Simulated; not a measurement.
We consider Ge₃N₄ (P6₃/m, No. 176; cell taken from a computed entry), described by r²SCAN (PAW).

Settings: plane-wave cutoff 600 eV, 6×6×12 k mesh (along the axes of the cell as run), scalar-relativistic PAW data made under PBE.

Computed at the level's own relaxed cell.

```xyz
14
Lattice="8.0436 0.0000 0.0000 -4.0218 6.9659 0.0000 0.0000 0.0000 3.0801" Properties=species:S:1:pos:R:3 pbc="T T T"
Ge     5.7205     1.6368     2.3101
Ge    -1.6987     5.3292     0.7700
Ge     1.4428     5.7725     0.7700
Ge     2.5790     1.1934     2.3101
Ge     3.7658     4.1357     2.3101
Ge     0.2560     2.8302     0.7700
N      4.0218     2.3220     2.3101
N      0.0000     4.6440     0.7700
N      1.4743     6.7724     2.3101
N      2.5475     0.1935     0.7700
N      2.9156     4.6630     0.7700
N      1.1062     2.3029     2.3101
N     -2.5805     4.8565     2.3101
N      6.6023     2.1094     0.7700
```

**Question.** Give the elastic tensor (Voigt notation, GPa, ions relaxed, in the Cartesian axes of the cell as printed).

**Answer.** 
```
  319.3   164.2    97.3     0.0     0.0     0.0
  164.2   319.3    97.3     0.0     0.0     0.0
   97.3    97.3   435.9     0.0     0.0     0.0
    0.0     0.0     0.0    72.4     0.0     0.0
    0.0     0.0     0.0     0.0    72.4     0.0
    0.0     0.0     0.0     0.0     0.0    77.5
```

Note: the relaxation could not lower the start's symmetry, so the cell can be a saddle point above a distorted one.

The program is a code for electronic structure.
